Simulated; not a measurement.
Response to strain in SnS

Start from SnS in the GeS type structure (space group Pnma, No. 62).

```
CELL_PARAMETERS angstrom
     10.91161     0.00000     0.00000
      0.00000     3.95337     0.00000
      0.00000     0.00000     4.11206
ATOMIC_POSITIONS crystal
  Sn 0.61722 0.75000 0.59282
  Sn 0.88278 0.25000 0.09282
  Sn 0.38278 0.25000 0.40718
  Sn 0.11722 0.75000 0.90718
  S  0.35513 0.75000 0.97618
  S  0.14487 0.25000 0.47618
  S  0.64487 0.25000 0.02382
  S  0.85513 0.75000 0.52382
```

Cartesian axes are those of the cell as printed.

Strains are applied to the cell and any free atomic positions relax; under biaxial strain the out-of-plane vector relaxes too; under stress the whole cell relaxes.

Level of theory: PBEsol-D3(BJ)/PAW, without spin-orbit coupling.

Notes on the quantities. pressure: mean of the normal stresses, compression positive.

```json
[
 {"case": "base", "pressure": "0.00 GPa", "band gap": "0.30 eV", "smallest direct gap": "0.79 eV", "volume per atom": "22.17 Å³", "width of the top valence band": "2.17 eV"},
 {"case": "biaxial strain +1.14 %, plane normal [001], relaxed out of plane", "pressure": "-0.56 GPa", "band gap": "0.23 eV", "smallest direct gap": "0.75 eV", "volume per atom": "22.37 Å³", "width of the top valence band": "2.16 eV"},
 {"case": "biaxial strain +4.48 %, plane normal [001], relaxed out of plane", "pressure": "-1.9 GPa", "band gap": "zero", "smallest direct gap": "–", "volume per atom": "23.02 Å³", "width of the top valence band": "–"},
 {"case": "isotropic strain +0.73 %", "pressure": "-1.04 GPa", "band gap": "0.45 eV", "smallest direct gap": "0.77 eV", "volume per atom": "22.66 Å³", "width of the top valence band": "2.02 eV"},
 {"case": "uniaxial strain ε_yy = −1.38 %", "pressure": "0.82 GPa", "band gap": "0.08 eV", "smallest direct gap": "0.43 eV", "volume per atom": "21.87 Å³", "width of the top valence band": "2.35 eV"},
 {"case": "uniaxial strain ε_zz = −0.96 %", "pressure": "0.44 GPa", "band gap": "0.18 eV", "smallest direct gap": "0.74 eV", "volume per atom": "21.96 Å³", "width of the top valence band": "2.25 eV"},
 {"case": "uniaxial stress, 1 GPa compression along z", "pressure": "–", "band gap": "0.10 eV", "smallest direct gap": "0.67 eV", "volume per atom": "21.95 Å³", "width of the top valence band": "2.26 eV"}
]
```

Beyond what the load breaks, stability against distortions was not tested. All final runs are without spin polarisation. Gaps under 0.05 eV, about the width of the smearing, are given as zero. The zero or small gap of SnS under biaxial strain +1.14 %, plane normal [001], relaxed out of plane, SnS under biaxial strain +4.48 %, plane normal [001], relaxed out of plane, SnS under uniaxial strain ε_yy = −1.38 % and SnS under uniaxial strain ε_zz = −0.96 % can change with the level of theory.
